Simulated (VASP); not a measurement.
## Ag2O: energy against strain

Ag2O (cuprite, Pn-3m, 18.560 Å³/atom and stress up to 0.11 GPa in the relaxed cell, cube axes along x, y and z) under a strain ε along a cube axis (axis z), the other axes held. PBE in VASP (plane waves, PAW), 600 eV, 8×8×8 Γ-centred mesh, Methfessel-Paxton smearing 0.10 eV; ions are relaxed, or left where forces stay under 0.02 eV/Å, within the symmetry of each cell. Against the start cell, which lies near the measured one, the relaxed cell differs by 5.2 % in volume; the values below rest on it.

Here s stands for strain and y for E less E0.

| strain (%) | E less E0 (meV/atom) |
|---|---|
| -1.50 | 1.08 |
| -1.00 | 0.50 |
| -0.50 | 0.15 |
| 0.00 | 0.00 |
| 0.50 | 0.07 |
| 1.00 | 0.35 |
| 1.50 | 0.83 |
| 3.00 | ? |

Fit y of the 7 rows that show it with a parabola. Least squares gives y = 0.002 - 0.0807·s + 0.4233·s². Residuals (row less fit): 0.005, -0.006, 0.002, -0.002, 0.003, 0.005, -0.003; standard error 0.005 (degrees of freedom: 4). Twice the quadratic coefficient over the volume, 2 × 0.4233 meV × 10⁴ × 0.1602 / 18.560 Å³, is the elastic constant C11 = 73.1 ± 0.4 GPa (± standard error of the fit, which holds the terms cut off).

### Question
Predict the withheld y at s = 3.00 from the fit, and compare with the calculation.

### Answer
y = 0.002 - 0.0807 × 3.0 + 0.4233 × 3.0² = 3.570 meV/atom. The calculation gives 3.46 meV/atom, 0.110 meV/atom below the prediction (3.2 % of the range of y in the table). The row lies outside the fitted rows, so this is an extrapolation. The scatter of the fitted rows lies at the last printed digit.

A polynomial of degree 3 through the 12 other runs of the series gives 3.45 there, so most of the miss is curvature that the fit leaves out. This level leaves no gap over 0.05 eV at strain -1.50, -1.00, -0.50, 0.00, 0.50, 1.00, 1.50, 3.00 %. The primitive cell can neither tilt nor turn polar against its symmetry, as such crystals can under strain. Rows are the converged runs of the series near zero and its far end, less any whose ions stayed unrelaxed beside relaxed ones; series whose fitted rows scatter by over a few per cent of the range, as at a crossing or softening among them, aren't shown in this form. Most that stay on the fit to the last digits aren't either.
